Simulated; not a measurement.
Band gap of SiO2 (model structure, started from the alpha quartz type, P3₁21, No. 152, 9 atoms in the cell) at several levels of theory

No measured value is used here.

| level (code) | value (eV) | cell (Å³/atom) |
|---|---|---|
| PBE | 5.68 | 13.38 |
| PBEsol | 5.72 | 12.83 |
| PBE-D3(BJ) | 5.83 | 12.62 |

Computed values are for a static lattice.  PBE, PBEsol, PBE-D3(BJ): the gap is read on the k mesh or supercell of the run alone and can be too large. Each level is taken at its own relaxed cell. The program's density-functional and Hartree–Fock values are scalar-relativistic unless marked +SOC, with PAW data made under PBE.

A model structure was made by putting elements into a prototype or built by hand; it is no filed structure, need not be a known phase, and can be a saddle point held by its symmetry.

The program is a quantum-chemistry and plane-wave code.
